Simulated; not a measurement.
Structures of equal composition on the (111) surface of fcc Pt: a pseudomorphic layer of W in the host's stacking; a pseudomorphic layer of W in the other hollow. The slabs share one bottom face, and each structure is named by its start. These are constructed structures in small cells; real faces may alloy, dewet or reconstruct in larger ones, and not all known structures of the face are among them. Slabs of six Pt layers and one W layer, Fermi-Dirac smearing of 0.1 eV. Bottom of the slabs: a bare face, its two planes held. Relaxed from the named starts with such symmetry as they have, on meshes of like density; energies extrapolated to zero smearing; no spin-orbit coupling, no U. Spin-polarised runs, if any, are marked in brackets, and their order is one that fits the cell; the others ran without spin.

These are PBE (plane waves to 420 eV, PAW) values and carry that method's errors.

Task: Rank these by energy per 1x1 cell (lowest first), as PBE gives it.

Result: a pseudomorphic layer of W in the host's stacking (0.000 eV), a pseudomorphic layer of W in the other hollow (0.044 eV)
